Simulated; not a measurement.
**Point defect V_B+O_N+O_N in zinc-blende BN**

Calculation: PBE, PAW (plane waves to 420 eV). A supercell of 64 sites (2×2×2 repeats of a cell of 8 atoms) was used; the energies come from a 2×2×2 shifted sampling of its zone. Sites at the start: the B site; N 1.57 Å away; N 1.57 Å away. Energies of charged states are corrected for periodic images (point charge plus alignment at distant sites). Dielectric constants: PBE linear response of the host. Host gap at this level: 4.46 eV. A cell of this size leaves errors of a few tenths of an eV. The semilocal functional narrows the gap, so deep levels can fall outside it. Spin–orbit coupling is left out. Each state is the lowest found from its start.

Formation energies E_f are given with the Fermi level at the valence-band maximum. Chemical conditions: B-rich (Δμ(B) = 0.00 eV, Δμ(N) = -2.35 eV, Δμ(O) = -3.95 eV, bounded by B2O3 (P3_121); only phases computed here count, gases as isolated molecules at 0 K); N-rich (Δμ(B) = -2.35 eV, Δμ(N) = 0.00 eV, Δμ(O) = -2.38 eV, bounded by B2O3 (P3_121); only phases computed here count, gases as isolated molecules at 0 K). Reference phases: B: alpha boron, N: N2 molecule in a box, O: O2 molecule in a box.

The name describes the start; the neighbours show where the atoms ended.

Charges with a result: +1, 0, −1. Others weren't obtained, and one of them could lie lower, also by skipping a charge.

```
charge                 moment (μB)  largest move off a lattice site (Å)  neighbours of the last O atom of the defect at the end (Å)  image correction with alignment (eV)  E_f, B-rich (eV)  E_f, N-rich (eV)  above the lowest spin state (eV)
------  --------------------------  -----------------------------------  ----------------------------------------------------------  ------------------------------------  ----------------  ----------------  --------------------------------
+1      0 in all, 0.35 on one atom                                 0.17                                      B 1.54, B 1.54, B 1.54                                 -0.04              3.80              3.02                              0.00
+1              not spin-polarised                                 0.15                                      B 1.54, B 1.54, B 1.54                                 -0.08              3.90              3.12                              0.10
0                              1.0                                 0.14                                      B 1.53, B 1.53, B 1.54                                  0.00              3.97              3.19                              0.00
0†                        quenched                                 0.14                                      B 1.53, B 1.53, B 1.54                                  0.00              4.04              3.26                              0.07
−1                             0.0                                 0.15                                      B 1.53, B 1.53, B 1.54                                  0.65              5.60              4.82                              0.00
−1              not spin-polarised                                 0.15                                      B 1.53, B 1.53, B 1.54                                  0.65              5.60              4.82                              0.00
```

† A state of higher energy that isn't settled.

Starting moments that weren't kept: charge +1 began with 2 μB and ended with 0.0; charge 0 began with 3 μB and ended with 1.0; charge 0 began with 1 μB and ended with 0.0; charge −1 began with 2 μB and ended with 0.0.

Transition levels above the valence-band maximum: ε(+1/0) = 0.17 eV; ε(0/−1) = 1.64 eV. On the lower envelope of the bound states, inside the gap: (+1/0) at 0.17 eV; (0/−1) at 1.64 eV. The (+1/0) level is nearer to the band edge than the error of the cell and the alignment, so it isn't settled whether it lies in the gap at all.

Flagged in the runs: a doubtful potential alignment, a strain field that reaches the edge of the cell.

All states together cost about 30 core-minutes (a rough figure).
